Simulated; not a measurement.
## Effect of an Hf vacancy on Hf2Si

The parent structure is a 12-atom supercell of Hf$_{2}$Si (space group I4/mcm, No. 140; a = 6.5597 Å, c = 5.1685 Å; a cell from a computed database, its experimental status unchecked) at its relaxed geometry.

It is then changed as follows: one Hf atom is removed, atoms relaxed at fixed cell.

Computed with r2SCAN (plane waves to 500 eV, PAW, no spin-orbit coupling), earlier PAW set. k-mesh 4×7×7 (Γ-centred); smearing 0.05 eV (Fermi–Dirac).

The pressure goes from zero to -2.0 GPa and the energy gained by relaxation is 0.10 eV.

Cost of the whole job for the changed cell (relaxation, final SCF and bands): around 80 core-minutes (rough).

The cell is small, so the values are those of an ordered compound at a high defect concentration; dilute-limit values will differ. The defect cell has no symmetry (P1), before or after relaxation. All final runs are without spin polarisation. The defect cell is not spin-polarised.

The program is a first-principles code.
